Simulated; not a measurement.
Results of r²SCAN0 (PAW) for GaSe (P-6m2, No. 187).

Settings: plane-wave cutoff 520 eV, 9×9×2 k mesh (along the axes of the cell as run), Fermi–Dirac smearing 0.01 eV, scalar-relativistic PAW data made under PBE.

Cell (relaxed with PBEsol):

```cif
data_Ga4Se4
_chemical_formula_sum 'Ga4 Se4'
_space_group_name_H-M_alt 'P-6m2'
_space_group_IT_number 187
_space_group_name_Hall 'P -6 2'
_cell_length_a 3.74687
_cell_length_b 3.74687
_cell_length_c 16.34030
_cell_angle_alpha 90.000
_cell_angle_beta 90.000
_cell_angle_gamma 120.000
loop_
_atom_site_label
_atom_site_type_symbol
_atom_site_symmetry_multiplicity
_atom_site_Wyckoff_symbol
_atom_site_fract_x
_atom_site_fract_y
_atom_site_fract_z
_atom_site_occupancy
Ga1 Ga 2 g 0.00000 0.00000 0.07443 1
Ga2 Ga 2 i 0.66667 0.33333 0.42557 1
Se1 Se 2 i 0.66667 0.33333 0.14615 1
Se2 Se 2 h 0.33333 0.66667 0.35384 1
```

### Question
Give the computed band gap.

### Answer

* **band gap**: 2.94 eV (on the SCF k mesh)

Note: the cell comes from a level without a dispersion term, which matters for the spacing of layers, chains or molecules; cell and atoms aren't relaxed at this level (largest force component 0.28 eV/Å, pressure -0.4 GPa); the cell has widely spaced layers and the level no dispersion term, so their spacing and the moduli can rest on weak binding.

Spin–orbit coupling is not included.

Computed values are for the static lattice.
